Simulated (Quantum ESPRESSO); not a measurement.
One base run on GeF2 (Pnma, 12 atoms in the cell) and variants with one or more settings moved

```
GeF2
1.0
    8.50424     0.00000     0.00000
    0.00000     5.38793     0.00000
    0.00000     0.00000     4.45202
Ge F
4 8
Direct
  0.88674   0.75000   0.74321
  0.11326   0.25000   0.25679
  0.61326   0.25000   0.24321
  0.38674   0.75000   0.75679
  0.72132   0.75000   0.02048
  0.27868   0.25000   0.97952
  0.77868   0.25000   0.52048
  0.22132   0.75000   0.47952
  0.00000   0.50000   0.00000
  0.50000   0.50000   0.50000
  0.50000   0.00000   0.50000
  0.00000   0.00000   0.00000
```

Base run A: PBEsol, PseudoDojo standard norm-conserving (PBESOL) pseudopotentials (Quantum ESPRESSO 7.5), self-consistent single point.

Its settings: ecutwfc = 85 Ry; occupations = fixed; potentials = {Ge: Ge.upf, F: F.upf}; K_POINTS = automatic 2 3 3 1 1 1; nbnd = 62; conv_thr = 1e-09 Ry; mixing_beta = 0.7.

The starting cell comes from a database of computed structures (which also holds hypothetical and non-ambient phases and stackings), without a prior relaxation at this level. Its lattice was rescaled by a random factor within 2.5 % of one. In the base run, with a pressure of about -3 GPa the cell is away from its equilibrium volume at this level. The shifted mesh does not hold Γ, so a gap read on it misses any band edge there.

ΔF is the free energy per atom less that of run A. A dash stands where there is no value to compare (another energy zero or no entropy term, no result, no spin, no clean gap, or a mesh too coarse for one). Absolute energies have different zeros for different potentials, functionals, Hubbard and dispersion terms and are not compared across them.

Run B's mesh reduces to one k-point by symmetry. That is too few to read a gap, though the energy, pressure and forces hardly change.

Runs:
- B: K_POINTS: automatic 2 3 3 1 1 1 → automatic 1 2 2 1 1 1
- C: nbnd: 62 → 120
- D: input_dft: default → vdw-df-cx; potentials: PseudoDojo standard norm-conserving (PBE) [vdW-DF-cx]
- E: lattice scaled by 0.97; ecutwfc: 85 Ry → 51 Ry
- F: ecutrho: default → 425 Ry
- G: ecutwfc: 85 Ry → 149 Ry
- H: mixing_ndim: default → 6
- I: ecutwfc: 85 Ry → 55 Ry; nbnd: 62 → 42; pseudopotentials: {Ge: Ge.upf, F: F.upf} → {Ge: Ge.pbe-n-kjpaw_psl.1.0.0.UPF, F: F.pbe-n-kjpaw_psl.1.0.0.UPF}; ecutrho: default → 330 Ry; input_dft: default → pbesol
- J: conv_thr: 1e-09 Ry → 0.0001 Ry
- K: diagonalization: default → cg

```csv
run,ΔF (meV/atom),pressure (GPa),largest force (eV/Å),gap on the mesh (eV),k-points,valence electrons
A,0.00,-3.40,0.872,4.536,4,112
B,-1.16,-3.42,0.874,–,1,112
C,0.00,-3.40,0.872,4.536,4,112
D,–,-2.48,0.670,4.643,4,112
E,2123.6,-147.42,0.292,4.549,4,112
F,0.00,-3.40,0.872,4.536,4,112
G,-0.57,-3.39,0.873,4.536,4,112
H,0.00,-3.40,0.872,4.536,4,112
I,–,-1.75,0.291,4.496,4,72
J,0.03,-3.15,0.816,4.538,4,112
K,0.00,-3.40,0.872,4.536,4,112
```

Run B against A: The free energy falls by 1.2 meV/atom, the pressure hardly changes (-3.40 to -3.42 GPa) and the largest force hardly changes (0.872 to 0.874 eV/Å).

Run E against A: The free energy rises by 2.12 eV/atom, the pressure goes from -3.40 to -147.4 GPa, the largest force goes from 0.872 to 0.292 eV/Å and the gap on the mesh goes from 4.536 to 4.549 eV. The huge negative pressure and most of the energy rise are artefacts of the 51 Ry cutoff, far too low for these norm-conserving potentials. Compression alone would push the pressure up, so this run doesn't show what a smaller cell does.
